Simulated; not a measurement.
ZnSe in the zinc blende type, held in plane at the (001) lattices named and relaxed along the normal. Left out are in-plane strains over 5 % and unequal in-plane strains.

Values marked by level come from PBE (plane waves to 420 eV, PAW); r2SCAN (plane waves to 500 eV, PAW); PBE with spin-orbit coupling (plane waves to 420 eV, PAW); HSE06 (plane waves to 420 eV, PAW); HSE06 with spin-orbit coupling (plane waves to 420 eV, PAW). Geometries and values that name no level are of the first. Values not marked SOC have no spin–orbit coupling; PBE gaps are too small against experiment. HSE06 ran on meshes of its own (5×5×4, 4×4×3); its edges and gaps are taken over the mesh and over extra points off it, mostly where PBE has its edges.

```
in-plane lattice of  in-plane strain (%)  strain along the normal (%)
-------------------  -------------------  ---------------------------
BeTe -3 %                         -4.160                         4.59
GaP                               -3.940                         4.35
ZnS +2 %                          -3.140                         3.48
ZnSe -3 %                         -2.990                         3.32
Ge -3 %                           -2.430                         2.70
BeTe -1 %                         -2.190                     withheld
ZnSe -2 %                         -1.990                         2.22
Ge -2 %                           -1.420                         1.59
BeTe                              -1.200                         1.34
MgS                              -0.6000                         0.65
Ge -1 %                          -0.4200                         0.45
BeTe +1 %                        -0.2100                         0.23
GaAs                              0.2600                        -0.30
Ge                                0.5900                        -0.68
ZnSe +1 %                          1.010                        -1.15
Ge +1 %                            1.600                        -1.83
BeTe +3 %                          1.770                        -2.03
ZnSe +2 %                          2.010                        -2.31
MgS +3 %                           2.380                        -2.74
Ge +2 %                            2.600                        -3.01
ZnSe +3 %                          3.010                        -3.48
InP                                3.970                        -4.65
MgSe                               4.580                        -5.38
```

Problem. Fit y = a + b x to the rows shown by least squares, with x the second column and y the third, and predict the withheld row.

Solution. The fit gives a = -0.054 and b = -1.14, with a root-mean-square miss of 0.050 on the rows shown. At x = -2.190 it predicts 2.44; the run gives 2.44, a miss of 0.00.
